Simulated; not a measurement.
Data:

End structure of H on the unreconstructed (0001) surface of MoP (top plane Mo), one in a 1x1 cell, started at the site 'bridge Mo-Mo (span 3.2 Å)':

```xyz
8
Lattice="3.2423 0.0000 0.0000 -1.6211 2.8079 0.0000 0.0000 0.0000 29.0000" Properties=species:S:1:pos:R:3 pbc="T T T"
Mo     0.0000     0.0000     9.8026
P      1.6211     0.9360    11.2204
Mo     0.0000     0.0000    12.8981
P      1.6168     0.9335    14.4895
Mo    -0.0094    -0.0054    16.1114
P      1.6073     0.9280    17.7319
Mo    -0.0152    -0.0088    19.2586
H      3.2258     1.8624    20.0713
```

Set-up: 8 atoms, 9.4 Å thick at the start under the adsorbate (thin: gaps and levels are the slab's own); mesh 10x10x1; 0.1 eV smearing; dipole correction on; 3 atoms held, the rest relaxed; symmetry of the start imposed; no spin, no spin-orbit, no U, no dispersion correction.

A negative energy means that adsorption releases energy.

Problem. Estimate the work function of the top face that PBE returns for this input.

Solution. 4.41 eV

Problem. What is the computed change of the work function (PBE)?

Solution. 0.28 eV

Problem. What adsorption energy against ½ H2(g) does PBE give?

Solution. -0.80 eV

Problem. By how much does the top vacuum level, measured from the bottom one, shift from its value for the same slab when clean (PBE)?

Solution. 0.27 eV
